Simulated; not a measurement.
Here is the system:

End structure of the (0001) surface of quartz-type GeO2 (a metastable polymorph) in its 1x1 cell (cut with top plane O, bottom plane O), outermost plane spacing 0.53 Å in the ideal cut (in the relaxation 4 Ge–O bonds formed; 2 Ge–O bonds broke):

```xyz
18
Lattice="5.0902 0.0000 0.0000 -2.5451 4.4082 0.0000 0.0000 0.0000 27.0000" Properties=species:S:1:pos:R:3 pbc="T T T"
O      1.4179    -1.1400     9.2125
Ge     0.6698     0.3527     9.7756
O     -0.9857     0.4125     9.2088
O      1.5815     1.6796     9.0616
Ge    -1.9043     1.8045     9.7775
O     -1.8938     4.8464    11.5545
O      3.1192     1.8593    11.5563
Ge     2.0796     0.8096    12.5318
O      0.3987     3.7189    12.9114
O      1.6701     1.5142    14.0886
Ge     0.8042     3.0120    14.4682
O     -0.6247     2.6365    15.4437
O      1.8400     4.0633    15.4455
Ge    -0.6106     2.5515    17.2225
O      0.2998     3.8784    17.9384
O      5.2258     1.0599    17.7912
Ge     4.4498    -0.4037    17.2244
O      2.8234     2.6103    17.7875
```

Set-up: 18 atoms, Ge6O12, 10.7 Å thick at the start; mesh 6x6x1; 0.025 eV smearing; dipole correction on; all atoms relaxed; start symmetry kept, larger cells not searched; no spin, no spin-orbit, no U.

Question: Give the surface energy (mean of both faces) at the level PBE run with an electronic-structure code.

Answer: 25 meV/Å²

Question: Give the highest filled level below the top vacuum level at the level PBE.

Answer: 8.30 eV

Question: Predict the gap of the slab on its k-mesh from PBE.

Answer: 3.45 eV
